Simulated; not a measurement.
Cost and result by functional for the adsorption energy of NH2 on the 1x1 (100) surface of fcc Cu, one in a 2x2 cell, started at the site 'bridge Cu-Cu (span 2.6 Å)', in the program (plane waves, PAW). Single points on the PBE structure, on one kind of machine; costs are rough ratios of the slab run's core time (references not counted) to the cheapest single point. r2SCAN's cost holds its higher cutoff (500 against 420 eV). Differences are taken against r2SCAN for comparison alone: no measured value is at hand, so the table doesn't rank accuracy.

Slab: 19 atoms, 5.3 Å thick at the start under the adsorbate (thin: gaps and levels are the slab's own); k 6x6x1, smearing 0.1 eV, dipole-corrected; 8 atoms held, the rest relaxed; start symmetry kept, larger cells not searched; spin-polarised, no spin-orbit, no U, no dispersion correction. The starting moment vanished. At the end it is bonded to 2 Cu. In PBE it is, or lies within 0.03 eV of, the lowest of the starts that converged. These notes are the PBE run's. r2SCAN: The program's check for a lower electronic state was not made. Adsorption energies are against NH3(g) − ½ H2(g). A negative adsorption energy means that the adsorbate is more stable on the surface than in its reference.

```tsv
functional	relative cost	adsorption energy (eV)	less r2SCAN (eV)
RPBE	1	0.24	0.48
r2SCAN	2	-0.24	0.00
PBE (the relaxed run's value)	–	0.01	0.25
```

The values span 0.48 eV, while the single points' costs differ by a factor of roughly 2. Differences are of unrounded values.

The program is a quantum-chemistry and plane-wave code.
